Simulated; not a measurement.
## Migration barriers: interstitial H in spinel ZnGa2O4, charge state +1

Defect: interstitial H in spinel ZnGa2O4, charge state +1. The numbers are results of PBE, PAW (plane waves to 420 eV), not measurements.

56-site cell at the relaxed PBE lattice, the Γ point alone, smearing 0.01 eV, spin-restricted, no finite-size correction. No zero-point or tunnelling terms. The charge state is imposed; whether it is stable for some Fermi level was not computed. Sites that were not tried may lie lower.

Barriers: single points on a 2×2×2 k-point mesh shifted by half a step at the bands' geometries.

| Route | Start site over the lowest site run (eV) | Hop (Å) | Forward barrier (eV) | Backward barrier (eV) | Neighbours at the start | Neighbours at the saddle | Saddle order | Forward, on the band's own sampling (eV) |
|---|---|---|---|---|---|---|---|---|
| a reorientation of the O–H bond, in which H stays on the same O | 0.00 | 1.97 | 0.11 | 0.11 | O at 0.98, O at 2.03; Zn at 2.19 Å | Ga at 2.07; O at 0.98; Zn at 2.14 Å | not checked, on a symmetry element | 0.12 |
| a direct jump of one H atom (a rearrangement that moves the defect's centre by under 1 Å) | 0.00 | 0.93 | 0.38 | 0.38 | O at 0.98, O at 2.02; Zn at 2.19 Å | Ga at 1.95; 2 O at 1.25 Å | not checked, on a symmetry element | 0.39 |

Paths come from CI-NEB runs. Of the routes that converged and passed our checks, the lowest saddle point lies 0.11 eV above the lowest of the sites run (the reorientation of the O–H bond). That turn alone doesn't carry H through the crystal, which also takes jumps from one O to another; other sites, such as split forms, and other routes may lie lower. A band can be held on a symmetry element, so unchecked saddle points there may be too high.
